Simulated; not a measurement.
Starting geometry of a relaxation of a model of amorphous Si$_{24}$O$_{49}$K$_{2}$, as a machine-learned potential (CHGNet) left it. It is a model cell: composition and starting density were chosen by hand, and all elements were melted together.

```yaml
crystal:
  lattice:
    - [10.48821, 0.00000, 0.00000]
    - [0.00000, 10.48821, 0.00000]
    - [0.00000, 0.00000, 10.48821]
  atoms:
    - { symbol: Si, position: [0.05075, 0.72712, 0.76907] }
    - { symbol: Si, position: [0.62067, 0.12753, 0.32011] }
    - { symbol: Si, position: [0.82976, 0.87485, 0.71265] }
    - { symbol: Si, position: [0.15934, 0.63845, 0.18847] }
    - { symbol: Si, position: [0.73047, 0.72650, 0.46867] }
    - { symbol: Si, position: [0.33555, 0.15161, 0.95604] }
    - { symbol: Si, position: [0.90344, 0.28659, 0.50545] }
    - { symbol: Si, position: [0.52237, 0.28299, 0.79299] }
    - { symbol: Si, position: [0.75152, 0.87962, 0.21867] }
    - { symbol: Si, position: [0.26889, 0.65595, 0.93595] }
    - { symbol: Si, position: [0.12315, 0.07767, 0.46836] }
    - { symbol: Si, position: [0.67236, 0.92047, 0.95291] }
    - { symbol: Si, position: [0.37442, 0.52315, 0.69706] }
    - { symbol: Si, position: [0.04957, 0.93185, 0.21145] }
    - { symbol: Si, position: [0.71740, 0.14314, 0.61392] }
    - { symbol: Si, position: [0.95068, 0.43308, 0.12476] }
    - { symbol: Si, position: [0.83749, 0.46872, 0.39150] }
    - { symbol: Si, position: [0.13362, 0.19461, 0.12659] }
    - { symbol: Si, position: [0.24401, 0.86759, 0.61478] }
    - { symbol: Si, position: [0.61124, 0.18623, 0.04360] }
    - { symbol: Si, position: [0.38795, 0.90103, 0.86598] }
    - { symbol: Si, position: [0.44830, 0.72048, 0.51130] }
    - { symbol: Si, position: [0.30952, 0.51111, 0.41536] }
    - { symbol: Si, position: [0.33522, 0.22328, 0.34850] }
    - { symbol: O, position: [0.59188, 0.19297, 0.68823] }
    - { symbol: O, position: [0.47073, 0.15126, 0.35009] }
    - { symbol: O, position: [0.97666, 0.86813, 0.75919] }
    - { symbol: O, position: [0.38484, 0.21631, 0.82299] }
    - { symbol: O, position: [0.77650, 0.01383, 0.67175] }
    - { symbol: O, position: [0.16335, 0.74258, 0.65739] }
    - { symbol: O, position: [0.02925, 0.29977, 0.17160] }
    - { symbol: O, position: [0.96279, 0.43259, 0.48927] }
    - { symbol: O, position: [0.81198, 0.78115, 0.58900] }
    - { symbol: O, position: [0.29640, 0.00163, 0.94198] }
    - { symbol: O, position: [0.35031, 0.91523, 0.71764] }
    - { symbol: O, position: [0.20478, 0.23149, 0.99033] }
    - { symbol: O, position: [0.83057, 0.25146, 0.63895] }
    - { symbol: O, position: [0.74906, 0.84028, 0.84299] }
    - { symbol: O, position: [0.08589, 0.04652, 0.11136] }
    - { symbol: O, position: [0.35358, 0.37633, 0.35568] }
    - { symbol: O, position: [0.77104, 0.77019, 0.32593] }
    - { symbol: O, position: [0.28464, 0.48464, 0.57184] }
    - { symbol: O, position: [0.38576, 0.75547, 0.91562] }
    - { symbol: O, position: [0.33360, 0.82473, 0.49299] }
    - { symbol: O, position: [0.60933, 0.29439, 0.92555] }
    - { symbol: O, position: [0.70600, 0.06924, 0.99321] }
    - { symbol: O, position: [0.49093, 0.42223, 0.72968] }
    - { symbol: O, position: [0.45747, 0.15411, 0.05494] }
    - { symbol: O, position: [0.99852, 0.16969, 0.47700] }
    - { symbol: O, position: [0.89535, 0.93103, 0.19700] }
    - { symbol: O, position: [0.58745, 0.78187, 0.49269] }
    - { symbol: O, position: [0.05616, 0.54837, 0.11941] }
    - { symbol: O, position: [0.69201, 0.83094, 0.08079] }
    - { symbol: O, position: [0.28000, 0.62339, 0.08827] }
    - { symbol: O, position: [0.25356, 0.19119, 0.22328] }
    - { symbol: O, position: [0.11235, 0.78909, 0.19465] }
    - { symbol: O, position: [0.29206, 0.53849, 0.83064] }
    - { symbol: O, position: [0.78605, 0.31969, 0.40329] }
    - { symbol: O, position: [0.13520, 0.72729, 0.90412] }
    - { symbol: O, position: [0.19695, 0.58008, 0.33044] }
    - { symbol: O, position: [0.44571, 0.65563, 0.65514] }
    - { symbol: O, position: [0.24839, 0.16989, 0.46551] }
    - { symbol: O, position: [0.65500, 0.21851, 0.19211] }
    - { symbol: O, position: [0.64914, 0.98390, 0.26812] }
    - { symbol: O, position: [0.86353, 0.49364, 0.24360] }
    - { symbol: O, position: [0.95999, 0.60912, 0.75844] }
    - { symbol: O, position: [0.14654, 0.98593, 0.59002] }
    - { symbol: O, position: [0.74417, 0.57124, 0.46183] }
    - { symbol: O, position: [0.43175, 0.60726, 0.40642] }
    - { symbol: O, position: [0.09897, 0.98202, 0.34981] }
    - { symbol: O, position: [0.87856, 0.40835, 0.99661] }
    - { symbol: O, position: [0.53356, 0.94149, 0.89004] }
    - { symbol: O, position: [0.68626, 0.12055, 0.46323] }
    - { symbol: K, position: [0.74457, 0.56700, 0.87805] }
    - { symbol: K, position: [0.03726, 0.38271, 0.80579] }
```

Level of theory: PBE, scalar-relativistic without spin-orbit coupling (plane waves to 420 eV, PAW). Sampling: the zone centre alone; Fermi-Dirac width 0.02 eV; no spin polarisation. The cell may change its volume, not its shape.

Cut-offs for bonds: Si-Si 2.60 Å, Si-O 1.90 Å, Si-K 3.45 Å, O-O 1.58 Å, O-K 3.23 Å, K-K 4.47 Å. Two cations that share two anions don't count as bonded, nor two that share one unless they lie closer than Si-Si 2.38 Å, Si-K 3.36 Å, K-K 4.34 Å.

Q: What does the relaxation do?

A: The energy falls by 2 meV/atom in 18 steps, and the largest force component goes from 0.33 to 0.011 eV/Å. Self-consistency was reached. The volume changes by +2.1 %, to 1177.4 Å³ (the energy change holds a step of up to some meV/atom where a fresh plane-wave basis is taken at the new cell). Stress components of up to 2.8 GPa stay. Mean coordination at one set of cut-offs (metal atoms count anions alone where O, N, F or Cl are present): Si 4.00 to 4.00, O 2.12 to 2.10, K 4.00 to 3.50.

Q: How do the atoms move (Å, apart from the cell's own change and a common shift)?

A: 
```csv
atom,dx,dy,dz
O65,0.28,0.12,0.08
K74,0.01,0.15,0.22
O52,0.17,-0.13,-0.12
O68,0.22,0.05,0.02
O58,0.17,0.05,-0.12
Si17,0.19,0.04,0.03
O40,-0.14,-0.04,0.03
K75,-0.13,0.07,0.02
O32,0.13,-0.06,0.05
O33,-0.01,0.12,-0.06
O51,0.00,-0.13,0.03
O47,-0.13,-0.04,0.03
O73,-0.05,0.12,-0.01
O56,-0.10,-0.08,-0.01
O71,-0.05,0.03,0.11
O66,-0.06,0.08,0.07
O54,0.03,0.11,-0.02
O41,-0.11,0.01,-0.04
O38,0.03,0.11,-0.02
O37,0.01,0.05,-0.11
O55,-0.04,-0.10,0.02
Si7,0.07,-0.03,-0.07
O69,-0.03,-0.09,0.04
O36,0.01,-0.10,0.02
O62,0.02,-0.10,0.01
O67,0.01,-0.08,-0.05
Si22,0.00,-0.09,0.03
O45,-0.08,0.04,0.03
O29,0.01,0.08,-0.03
Si3,0.00,0.08,-0.03
O28,0.01,-0.09,0.01
Si16,0.08,-0.03,0.03
O25,0.04,0.07,0.04
O44,0.02,-0.08,0.03
Si11,0.02,-0.08,-0.03
Si13,-0.08,-0.01,0.02
O53,-0.01,0.08,-0.02
Si18,-0.01,-0.08,0.00
O43,0.02,-0.02,-0.08
O31,0.01,-0.07,-0.03
Si23,-0.07,-0.03,0.02
Si12,0.00,0.07,-0.02
O57,-0.07,0.02,0.01
Si15,-0.01,0.07,-0.02
O39,-0.01,-0.07,0.00
O49,0.04,-0.06,0.00
O46,-0.04,0.06,-0.01
O42,-0.07,0.00,0.02
O70,-0.01,-0.07,-0.02
O59,-0.01,0.07,0.00
O34,0.04,-0.06,0.01
Si6,0.01,-0.07,0.01
O61,-0.03,-0.05,0.03
Si24,-0.05,-0.04,0.00
Si14,-0.02,-0.06,-0.01
O27,-0.01,0.05,-0.04
O64,0.01,0.06,0.02
Si10,-0.02,0.05,-0.02
Si1,-0.03,0.05,0.02
Si2,-0.03,0.05,-0.01
O63,-0.04,0.04,-0.01
Si20,-0.04,0.04,0.00
Si4,0.02,-0.03,-0.04
Si8,-0.05,-0.01,0.02
Si19,0.01,-0.05,0.00
O26,-0.02,0.04,-0.03
Si9,-0.03,0.04,-0.01
O72,0.01,0.01,-0.05
O30,0.00,-0.01,0.04
Si21,0.02,-0.02,-0.03
O50,-0.02,-0.02,0.03
O48,-0.01,-0.03,0.02
Si5,0.03,0.02,-0.01
O60,-0.01,-0.01,-0.03
O35,-0.01,-0.01,-0.01
```
